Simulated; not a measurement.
Defect: Cu vacancy in Cu3Au (Pm-3m), neutral cell. The step: a nearby Cu atom hops onto the vacant site; the atom moves 2.72 Å along (0.51, -0.51, 0.00) of the unit cell; the moving atom starts with neighbours 2 Au at 2.64, 2 Au at 2.67; Cu at 2.65, 4 Cu at 2.67, 2 Cu at 2.70 Å and ends with 2 Au at 2.64, 2 Au at 2.66; Cu at 2.65, 4 Cu at 2.67, 2 Cu at 2.70 Å. A PBE band (plane-wave PAW, a 2×2×2 k-point mesh shifted by half a step, 32 host sites, 50 SCF runs with any check of the saddle's order, static, no finite-size correction) gives a forward barrier of 0.44 eV. The program found a first-order saddle point. Forms of the defect that were not tried may lie lower.

Single points at the band's start and saddle point can refine it. Rough cost of one point, in units of the band's mean SCF on the same machine:

```tsv
Level	Cost of one point
PBE, a 4×4×4 k-point mesh shifted by half a step	about 5
r2SCAN at 500 eV, a 2×2×2 k-point mesh shifted by half a step	under 2
```

### Question
Which of these move the barrier by more than 0.1 eV, and how far does each move it?

### Answer
PBE, a 4×4×4 k-point mesh shifted by half a step: +0.25 eV; r2SCAN at 500 eV, a 2×2×2 k-point mesh shifted by half a step: -0.04 eV. Each functional is compared with PBE at the same k-points.

The program is a first-principles code.
